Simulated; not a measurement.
## Convergence test for a (110) slab of K2PtCl4 (cut from a parent of space group no. 123; 14 atoms in the cell)

```
CELL_PARAMETERS angstrom
      4.23032     0.00000     0.00000
      0.00000    10.12057     0.00000
      0.00000     0.00000    23.75610
ATOMIC_POSITIONS crystal
  K  0.50000 0.49173 0.29466
  K  0.50000 0.99173 0.29466
  K  0.50000 0.99173 0.50345
  K  0.50000 0.49173 0.50345
  Pt 0.00000 0.74173 0.39905
  Pt 0.00000 0.24173 0.60785
  Cl 0.00000 0.97519 0.39905
  Cl 0.00000 0.50827 0.39905
  Cl 0.00000 0.74173 0.30157
  Cl 0.00000 0.74173 0.49655
  Cl 0.00000 0.47519 0.60785
  Cl 0.00000 0.00827 0.60785
  Cl 0.00000 0.24173 0.51036
  Cl 0.00000 0.24173 0.70534
```

Computed with PBE (plane waves, PAW).

The starting cell comes from a database of computed structures (which also holds hypothetical and non-ambient phases and stackings), without a prior relaxation at this level. The slab is cut from that crystal, and its faces are unrelaxed. Its lattice was rescaled in the plane by a random factor within 2.5 % of one. Spin polarisation is off. The two faces of this cut differ, and no dipole correction was used. In the base run, forces exceed 1 eV/Å. Without a gap this mesh is coarse (it stands for a supercell whose shortest in-plane vector is 13 Å).

Held fixed: kpoints.mp_grid.grid = 3 2 1; hamiltonian.xc = pbe; hamiltonian.pseudopotentials = {kind: paw} (the program's default PAW files); scf.occupations.method = fermi_dirac; scf.occupations.width = 0.01 Ry.

ΔF is the free energy per atom less that of the last row (61.7 Ry).

```csv
basis.ecutwfc,ΔF (meV/atom),largest force (eV/Å),plane waves,iterations
12.5 Ry,5346.3,1.373,5147,14
15.4 Ry,1410.4,1.212,6927,15
18.4 Ry,290.8,1.228,9173,15
21.7 Ry,38.5,1.233,11693,16
24.6 Ry,5.3,1.234,14181,17
27.9 Ry,0.99,1.234,17103,17
30.9 Ry,0.64,1.234,19817,17
35.6 Ry,0.27,1.235,24667,17
40.1 Ry,0.13,1.235,29345,17
46.3 Ry,0.06,1.235,36593,17
54 Ry,0.02,1.235,46059,17
61.7 Ry,0.00,1.235,56009,17
```

Largest force within 0.02 eV/Å of the last row: from basis.ecutwfc = 18.4 Ry on; the one before it is off by 0.022 eV/Å. The value it settles on is 1.235 eV/Å at this level of theory and with the other settings as held.

Energy within 10 meV/atom of the last row: from basis.ecutwfc = 24.6 Ry on; the one before it is off by 38 meV/atom.

Keys are those of the program.
